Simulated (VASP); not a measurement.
**GaAs: energy against the displacement of an atom**

GaAs (zinc blende, F-43m, 22.629 Å³/atom and stress up to 0.19 GPa in the relaxed cell, cube axes along x, y and z) under a displacement u of the As atom at (1.414, 1.414, 1.414) Å, one of 2 in the cell, and of all its periodic images, along (1, 1, 1). PBEsol in VASP (plane waves, PAW), 480 eV, 10×10×10 Γ-centred mesh, Gaussian smearing 0.05 eV; the cell and the other atoms are held.

Here u stands for displacement and y for E less E0.

| displacement (Å) | E less E0 (meV/cell) |
|---|---|
| -0.180 | ? |
| -0.070 | 24.4 |
| -0.040 | 7.7 |
| -0.020 | 1.9 |
| 0.000 | 0.0 |
| 0.020 | 1.8 |
| 0.040 | 7.1 |
| 0.070 | 20.9 |

Task: Fit y against u with a parabola, and predict the withheld value at u = -0.180.

Result: Least squares gives y = 0.00 - 19.64·u + 4622.2·u². Residuals (row less fit): 0.38, -0.48, -0.34, 0.00, 0.34, 0.49, -0.37; standard error 0.50 (degrees of freedom: 4). Twice the quadratic coefficient is the force constant of this zone-centre displacement, 9.2 ± 0.2 eV/Å². At the withheld row, y = 0.00 - 19.64 × (-0.18) + 4622.2 × (-0.18)² = 153.29 meV/cell. The calculation gives 181.4 meV/cell, 28.11 meV/cell above the prediction (15.5 % of the range of y in the table). The row lies outside the fitted rows, so this is an extrapolation. From the scatter of the fitted rows alone, a prediction at this place has a standard error of 3.09 meV/cell, so the miss is 9.1 times that.

A polynomial of degree 3 through the 12 other runs of the series gives 180.2 there, so most of the miss is curvature that the fit leaves out. Rows are the converged runs of the series near zero and its far end, less any whose ions stayed unrelaxed beside relaxed ones; series whose fitted rows scatter by over a few per cent of the range, as at a crossing or softening among them, aren't shown in this form. Most that stay on the fit to the last digits aren't either.
